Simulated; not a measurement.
Results of PBE (plane waves, PAW) for AlB2-type HfB2.

Numerical settings: plane-wave cutoff 520 eV, 24×24×18 k mesh (along the axes of the cell as run), Fermi–Dirac smearing with an automatically chosen width of 0.088 eV, scalar-relativistic PAW data made under PBE.

Computed at the level's own relaxed cell.

Hill averages of the elastic tensor: K = 248.9 GPa, G = 241.8 GPa. Volume 9.958 Å³/atom, mean atomic mass 66.704 u.

Work out the density, the sound velocities of a polycrystal and the elastic Debye temperature, and Pugh's ratio at this level.

ρ = 1.66054 × 66.704/9.958 = 11.123 g/cm³. v_l = √[(K + 4G/3)/ρ] = 7.167 km/s and v_t = √(G/ρ) = 4.662 km/s. The mean follows from 3/v_m³ = 1/v_l³ + 2/v_t³: v_m = 5.112 km/s. Θ_D = (ħ/k_B) v_m (6π²/V)^(1/3) = 76.38 K Å s/km × 5.112 × 1.8117 Å⁻¹ = 707 K, counting all atoms of the cell. K/G = 1.03, to be set beside Pugh's rough bound of 1.75 between brittle and ductile metals.
